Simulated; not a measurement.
A self-consistent single point of a (001) slab of SrC2 (cut from a parent of space group no. 15; 6 atoms in the cell) with the unnamed code.

Level of theory: LDA (PW92), default PAW files made with PBE (plane waves; the unnamed code).

```
SrC2
1.0
    4.18793     0.00000     0.00000
   -2.36830     3.77196     0.00000
    0.00000     0.00000    20.59288
C Sr
4 2
Direct
  0.15984   0.43298   0.52084
  0.13641   0.21514   0.47916
  0.79844   0.75228   0.66008
  0.49781   0.89585   0.33992
  0.47914   0.06074   0.59046
  0.81711   0.58739   0.40954
```

Reference input (self-consistent single point, DFT, LDA (PW92), plane waves, default PAW files made with PBE): basis.ecutwfc = 420 eV; kpoints.mp_grid.grid = 6 6 1; hamiltonian.xc = lda; hamiltonian.pseudopotentials = {kind: paw} (the program's default PAW files); scf.occupations.method = fermi_dirac; scf.occupations.width = 0.01 eV. This run's input differs from it in these lines:

Unnamed-code input:
```diff
@@ -14,3 +14,3 @@
 basis:
-  ecutwfc: 420.0
+  ecutwfc: 250.0
 kpoints:
```

Output, abridged:

```
SCF iter   1: F=—  HF=-7845.027119 eV  |F-HF|=—  |Δ(HF+E_count)|=         —  Δρ=1.30e-2  dr2=5.53e-1  ethr=1.77e-3  ⟨swp⟩=13.1  Hψ=3524  notcnv=0
all-band conjugate gradients solve this SCF's bands
preconditioner: auto → LDOS
SCF iter   2: F=—  HF=-7844.979077 eV  |F-HF|=—  |Δ(HF+E_count)|=   4.80e-2  Δρ=1.64e-2  dr2=5.56e-1  ethr=1.53e-3  ⟨swp⟩=2.0  Hψ=897  notcnv=0  defer=3
   [... lines left out ...]
SCF iter  11: F=—  HF=-7844.906323 eV  |F-HF|=—  |Δ(HF+E_count)|=   1.34e-5  Δρ=5.13e-5  dr2=8.20e-6  ethr=7.61e-8  ⟨swp⟩=1.3  Hψ=493  notcnv=0
SCF iter  12: F=—  HF=-7844.906325 eV  |F-HF|=—  |Δ(HF+E_count)|=   2.89e-6  Δρ=1.96e-5  dr2=1.06e-6  ethr=2.28e-8  ⟨swp⟩=1.4  Hψ=491  notcnv=0
SCF iter  13: F=—  HF=-7844.906326 eV  |F-HF|=—  |Δ(HF+E_count)|=   5.92e-7  Δρ=6.73e-6  dr2=1.00e-7  ethr=2.93e-9  ⟨swp⟩=2.0  Hψ=539  notcnv=0
SCF iter  14: F=-7844.906326 eV  HF=-7844.906326 eV  |F-HF|=1.87e-9  |Δ(HF+E_count)|=   1.24e-7  Δρ=4.16e-6  dr2=4.29e-8  ethr=2.78e-10  ⟨swp⟩=6.0  Hψ=1858  notcnv=0
SCF 1 converged in 14 iterations: F = -7844.906326 eV  dr2 = 4.29e-8
Free energy (F): -7844.906326 eV
Internal energy: -7844.898797 eV  (E = F + TS)
E sigma→0 (E₀):  -7844.902562 eV
Entropy (-TS):   -0.007529 eV (-1.255 meV/atom)
Fermi energy:    -1.922638 eV
--- Forces (eV/Å), atoms counted from 1 ---
  atom   1  C     -0.18820306     0.42946109     0.53250833
  atom   2  C      0.18820306    -0.42946109    -0.53250833
  atom   3  C     -0.02292158    -0.09977322    -0.69863220
  atom   4  C      0.02292158     0.09977322     0.69863220
  atom   5  Sr     0.00079695     0.03048555     0.11526025
  atom   6  Sr    -0.00079695    -0.03048555    -0.11526025
--- Stress (GPa, compression-positive) ---
       -2.687620      -0.308277      -0.147442
       -0.308277      -2.720041      -0.076885
       -0.147443      -0.076885      -1.789725
  P = ⅓ Tr σ = -2.3991 GPa (-23.991 kbar)
  The stress holds the Pulay correction. Without it, at fixed plane waves, as pw.x and ABINIT print it: P = -6.4132 GPa
```

The run converged in 14 iterations. Against the reference run the free energy rises by 345 meV/atom and the largest force goes from 0.700 to 0.710 eV/Å. That near agreement is a coincidence, since the largest force sits on other atoms: on the inner carbon pair (atoms 1 and 2) the z component grows from 0.07 to 0.53 eV/Å in size, so the forces are not converged at 250 eV.

The starting cell comes from a database of computed structures (which also holds hypothetical and non-ambient phases and stackings), without a prior relaxation at this level. The slab is cut from that crystal through C2 units, which leaves single carbon atoms on both faces, and its faces are unrelaxed. Its lattice was rescaled by up to half a per cent. Spin polarisation is off, though cut faces can carry moments; the slab shows no gap. The cutoff lies below the one recommended for these files.
